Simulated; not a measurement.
Start from Sn (space group I4_1/amd, No. 141; a = 5.887 Å, c = 3.186 Å; relaxed with 0.1 eV smearing). Axes: x, y, z lie along a, b, c of the conventional cell.

Calculations: r2SCAN (PAW; 500 eV plane waves; scalar-relativistic without spin-orbit coupling).

For the base:

Volume per atom: 27.60 Å³

The change: compressive biaxial strain of 0.45 % in the plane normal to [001], as in epitaxy on a mismatched substrate; the out-of-plane cell vector and the atoms relax.

Problem. Estimate the effect on the volume per atom.

Solution. The volume per atom decreases by roughly 0.2 Å³ (27.60 Å³ → 27.40 Å³).

Problem. Predict the new energy relative to the base.

Solution. The energy increases by 0.4 meV/atom.

Problem. How does this affect the in-plane stress?

Solution. The mean in-plane stress (compression positive) is +0.6 GPa.

The strained crystal was relaxed in a doubled cell and then solved in the primitive one with another k-mesh. There a compressive stress of 0.16 GPa remains along c, so the out-of-plane relaxation is incomplete and the volume change is rough. Whether these cells are dynamically stable was not tested.
